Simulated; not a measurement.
Chalcopyrite LiInTe₂, treated with r²SCAN-D4 (PAW).

Numerical settings: plane-wave cutoff 560 eV, 8×8×8 k mesh, Fermi–Dirac smearing 0.01 eV, scalar-relativistic PAW data made under PBE.

Shape and atoms are relaxed at each volume.

Pressure at four volumes; x = ln(V/32.868 Å³). One pressure is withheld.

| V (Å³/atom) | x | P (GPa) |
|---|---|---|
| 31.553 | -0.0408 | ? |
| 32.211 | -0.0202 | 0.571 |
| 32.868 | 0.0000 | 0.001 |
| 34.183 | 0.0392 | -0.973 |

Question: Pass a parabola P(x) through the three rows shown, estimate the bulk modulus and its pressure derivative near zero pressure, and predict the withheld pressure.

Answer: Slopes between the rows: (0.001 − (0.571))/(0.0000 − (-0.0202)) = -28.22 and (-0.973 − (0.001))/(0.0392 − (0.0000)) = -24.85 GPa. Their difference over the span 0.0594 is c = 3.37/0.0594 = 56.7 GPa, so P(x) = 0.571 + (-28.22)(x − (-0.0202)) + 56.7 (x − (-0.0202))(x − (0.0000)). At the middle row B = −dP/dx = −[-28.22 + 56.7 × 0.0202] = 27.1 GPa, and B′ = dB/dP = 2c/B = 4.2. At x = -0.0408 the parabola gives 1.200 GPa; the run gives 1.213 GPa. The Birch–Murnaghan fit to the energies at all volumes has B0 = 27.1 GPa and B′ = 4.6.

Note: the bulk modulus comes from volumes at which shape and atoms were relaxed.

Spin–orbit coupling is not included.
